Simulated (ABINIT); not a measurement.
ABINIT is run on Sc₂Si₂O₇ (C2/m, 11 atoms in the cell), and the run fails. The aim is a self-consistent single point with DFT, PBEsol, plane waves, norm-conserving pseudopotentials (PseudoDojo nc-sr-04 PBEsol standard).

Cell that was meant: a = 5.3504 Å, b = 5.3504 Å, c = 4.6820 Å, α = 97.72°, β = 97.72°, γ = 105.15°.

Part of the input:

```
natom 11
ntypat 3
znucl 8 21 14
typat 1 1 1 1 1 1 1 2 2 3
xcart
         1.3122494837    1.3392848000    0.9757952304
         4.1558515163    1.3392848000    3.5903967696
```

The program printed (abridged):

```
 Netcdf library supports MPI-IO
-instrng: 38 lines of input have been read from file run.abi

 For atom type 1, psp file is ./O.upf
 For atom type 2, psp file is ./Sc.upf
 For atom type 3, psp file is ./Si.upf

 inpspheads: deduce mpsang = 3, n1xccc = 2501.

=======================================================
 invars1m : enter jdtset= 0

--- !WARNING
src_file: m_parser.F90
src_line: 353
message: |
    Attempted to read ndig: 5 integer digits
    from string(1:ndig)= `XCART` to initialize an integer variable
    iomsg: Bad integer for item 1 in list input
...

--- !ERROR
src_file: m_parser.F90
src_line: 2071
mpi_rank: 0
message: |
    An error occurred reading data for keyword ` TYPAT`,
    looking for 11 elements.
    There is a problem with the input string:
     XCART 1.3122494837 1.3392848000 0.9757952304 4.1558515163 1.3392848000 3.5903967696 4.1558515163 -1.3392848000 3.5903967696 1.3122494837 -1.3392848000 0.9757952304 -0.5174495000 -0.0000000000 2.2830960000 1.8123250008 -0.0000000000 3.2913111936 [...]
    Maybe a disagreement between the declared dimension of the array,
    and the number of items provided.
    Action: correct your input file and especially the keyword:  TYPAT
...

 abinit_abort: decision taken to exit. Check above messages for more info
Abort(13) on node 0 (rank 0 in comm 0): application called MPI_Abort(MPI_COMM_WORLD, 13) - process 0

--- !ERROR
src_file: m_parser.F90
src_line: 2071
mpi_rank: 0
message: |
    An error occurred reading data for keyword ` TYPAT`,
    looking for 11 elements.
    There is a problem with the input string:
     XCART 1.3122494837 1.3392848000 0.9757952304 4.1558515163 1.3392848000 3.5903967696 4.1558515163 -1.3392848000 3.5903967696 1.3122494837 -1.3392848000 0.9757952304 -0.5174495000 -0.0000000000 2.2830960000 1.8123250008 -0.0000000000 3.2913111936 [...]
    Maybe a disagreement between the declared dimension of the array,
    and the number of items provided.
    Action: correct your input file and especially the keyword:  TYPAT
...
```

Problem. From the messages shown, name the fault and mend the input.

Solution. The fault is a list of atom types shorter than the atom count. Every atom needs a type. To fix it, complete the list. The program stopped before any SCF iteration.

An input that runs soundly differs in these lines (not the only fix; some lines may just follow from the change or write a value another way):
```diff
-typat 1 1 1 1 1 1 1 2 2 3
+typat 1 1 1 1 1 1 1 2 2 3 3
```

With that input, the run converged in 19 iterations: free energy E − TS -6020.63 eV; top of the valence band (on the code's own zero) 3.34 eV; gap on the k-point mesh 4.39 eV; pressure 0.10 GPa; largest force (vector length) 0.455 eV/Å (DFT, PBEsol, plane waves, norm-conserving pseudopotentials (PseudoDojo nc-sr-04 PBEsol standard)).

On the sound input: the starting cell comes from a database of published, mostly measured structures (it also holds non-ambient and calculated ones), without a prior relaxation at this level.
